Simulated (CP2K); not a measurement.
Worked example: self-consistent single point of a (110) slab of CsI (cut from a parent of space group no. 221; 4 atoms in the cell) in CP2K.

Method: PBEsol, GPW, DZVP-MOLOPT-SR-GTH basis, GTH-PBE potentials (GTH_POTENTIALS) (CP2K).

The change in words: vacuum of 6 angstrom (first run: 14 Å); SURFACE_DIPOLE_CORRECTION: default → T. Reference geometry:
```yaml
crystal:
  lattice:
    - [4.55629, 0.00000, 0.00000]
    - [0.00000, 6.44357, 0.00000]
    - [0.00000, 0.00000, 17.22170]
  atoms:
    - { symbol: Cs, position: [0.00000, 0.50000, 0.40646] }
    - { symbol: I, position: [0.50000, 0.00000, 0.40646] }
    - { symbol: Cs, position: [0.00000, 0.00000, 0.59354] }
    - { symbol: I, position: [0.50000, 0.50000, 0.59354] }
```

Reference input (self-consistent single point, DFT PBEsol, GPW, DZVP-MOLOPT-SR-GTH basis, GTH-PBE potentials (GTH_POTENTIALS)): CUTOFF = 500 Ry; REL_CUTOFF = 60 Ry; SMEAR/METHOD = FERMI_DIRAC; ELECTRONIC_TEMPERATURE = 116.05 K; KPOINTS/SCHEME = MACDONALD 3 2 1 0 0.25 0; XC_FUNCTIONAL = PBE:PBESOL; Cs/BASIS_SET = DZVP-MOLOPT-SR-GTH-q9; Cs/POTENTIAL = GTH-PBE-q9; I/BASIS_SET = DZVP-MOLOPT-SR-GTH-q7; I/POTENTIAL = GTH-PBE-q7; METHOD = GPW; EPS_DEFAULT = 1e-10. This run's input differs from it in these lines:

```diff
@@ -11,2 +11,4 @@
     POTENTIAL_FILE_NAME GTH_POTENTIALS
+    SURFACE_DIPOLE_CORRECTION T
+    SURF_DIP_DIR Z
     &QS
@@ -66,3 +68,3 @@
     &CELL
-      ABC 4.55629000 6.44356700 17.22170300
+      ABC 4.55629000 6.44356700 9.22169800
       ALPHA_BETA_GAMMA 90.00000000 90.00000000 90.00000000
@@ -71,6 +73,6 @@
     &COORD
-      Cs       0.00000000     3.22178350     7.00000229
-      I        2.27814500     0.00000000     7.00000229
-      Cs       0.00000000     0.00000000    10.22170071
-      I        2.27814500     3.22178350    10.22170071
+      Cs       0.00000000     3.22178350     3.00000279
+      I        2.27814500     0.00000000     3.00000279
+      Cs       0.00000000     0.00000000     6.22169521
+      I        2.27814500     3.22178350     6.22169521
     &END COORD
```

Output, abridged:

```
 SCF WAVEFUNCTION OPTIMIZATION

  Step     Update method      Time    Convergence         Total energy    Change

 *******************************************************************************
 *   ___                                                                       *
 *  /   \                                                                      *
 * [ABORT]                                                                     *
 *  \___/       Dipole correction needs more vacuum space above the surface    *
 *    |                                                                        *
   [... lines left out ...]
 * / \                                                    surface_dipole.F:207 *
 *******************************************************************************

 ===== Routine Calling Stack =====

            9 calc_dipsurf_potential
            8 qs_ks_build_kohn_sham_matrix
            7 rebuild_ks_matrix
            6 qs_ks_update_qs_env
            5 scf_env_do_scf_inner_loop
            4 scf_env_do_scf
            3 qs_energies
            2 qs_forces
            1 CP2K
Abort(1) on node 0 (rank 0 in comm 0): application called MPI_Abort(MPI_COMM_WORLD, 1) - process 0
```

The program stopped with an error. 

The starting cell has typed, rounded lattice constants, without a prior relaxation at this level. The slab is cut from that crystal, and its faces are unrelaxed. Its lattice was rescaled by up to half a per cent. Values carry the incompleteness of an atom-centred basis. The potentials were made for another functional than the one used.
